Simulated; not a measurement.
Effect of biaxial strain +1.25 %, plane normal [111], relaxed out of plane on ZnS

Base system: ZnS in the zinc blende structure (space group F-43m, No. 216; a = 5.443 Å). Axes: x, y, z lie along the cube axes.

Modification: biaxial strain +1.25 %, plane normal [111], relaxed out of plane (Cartesian); in-plane vectors clamped, the third vector and the atoms free.

Method: PBE, no SOC. k-mesh 10×10×10 (Γ-centred); smearing 0.05 eV (Fermi–Dirac).

- Volume per atom = 20.52 Å³ (base 20.16 Å³)
- Space group = R3m (No. 160) (base F-43m (No. 216))
- Shortest interatomic distance = 2.360 Å (base 2.357 Å)
- Energy relative to the base (free energy F) = +2.8 meV/atom
- Pressure (mean of the normal stresses, compression positive) = -1.17 GPa (base 0.01 GPa)
- Band gap = 1.87 eV (base 2.02 eV)
- Gap character = direct at Γ (base direct at Γ)
- Electron mass = 0.17 mₑ out of plane, 0.16 mₑ in plane (at Γ) (base 0.17 mₑ (at Γ))
- Hole mass = 0.15 mₑ out of plane, 1.6 mₑ in plane (at Γ)
- Valence-band top at Γ (three highest levels, from the VBM) = 0.00, -0.09, -0.09 eV (base 0.00, 0.00, 0.00 eV)
- Valley order (the lowest conduction-band minima on the path, energy above the VBM, named in the base's zone) = Γ 1.87 eV; L along [111] 3.03 eV; L along [1-1-1] 3.21 eV (base Γ 2.02 eV; L along ⟨111⟩ 3.26 eV; X along ⟨100⟩ 3.45 eV)
- Out-of-plane strain = -0.72 %
- Ratio −ε⊥/ε∥ = 0.58
- Mean in-plane stress (compression positive) = -1.8 GPa

Final structure (turned so that z lies along the plane normal):

```
ZnS
1.0
    3.89721     0.00000     0.00000
    1.94860     3.37508     0.00000
    1.94860    -1.12503     3.12014
Zn S
1 1
Direct
  0.00211   0.99894   0.99683
  0.49789   0.25106   0.75317
```

Effective masses come from finite differences of ±0.01 Å⁻¹. No phonon test of stability was made. k-point labels follow each cell's own Brillouin zone.
